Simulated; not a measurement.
Take ZnS in the zinc blende structure (space group F-43m, No. 216; a = 5.389 Å) as the base.

Computed with r2SCAN/PAW, spin-orbit coupling left out.

Strains are applied to the cell and any free atomic positions relax.

One change was made to it. Results:

| quantity | base | after |
|---|---|---|
| hole mass (degenerate bands, along [100]) | 0.21, 0.68, 0.68 mₑ (at Γ) | 0.22, 0.65, 0.65 mₑ (at Γ) |
| energy relative to the base (free energy F) | 0 meV/atom | +4.5 meV/atom |
| pressure | 0.00 GPa | 2.53 GPa |
| valley order (the lowest conduction-band minima on the path, energy above the VBM, named in the base's zone) | Γ 2.70 eV; X along ⟨100⟩ 3.71 eV; L along ⟨111⟩ 3.82 eV | Γ 2.84 eV; X along ⟨100⟩ 3.64 eV; L along ⟨111⟩ 3.88 eV |

Q: What was done to the base?
A. isotropic strain −2.00 %
B. isotropic strain −1.00 %
C. isotropic strain −1.50 %
D. isotropic strain −2.50 %

A: B, isotropic strain −1.00 %. For comparison, the valley order in the other runs: isotropic strain −1.50 % gives Γ 2.91 eV; X along ⟨100⟩ 3.60 eV; L along ⟨111⟩ 3.91 eV; isotropic strain −2.50 % gives Γ 3.06 eV; X along ⟨100⟩ 3.52 eV; L along ⟨111⟩ 3.97 eV; isotropic strain −2.00 % gives Γ 2.99 eV; X along ⟨100⟩ 3.56 eV; L along ⟨111⟩ 3.94 eV.

Masses are band curvatures over ±0.01 Å⁻¹ around the edge. Gaps are read on the SCF mesh and a high-symmetry path. Stability against distortions was not tested.
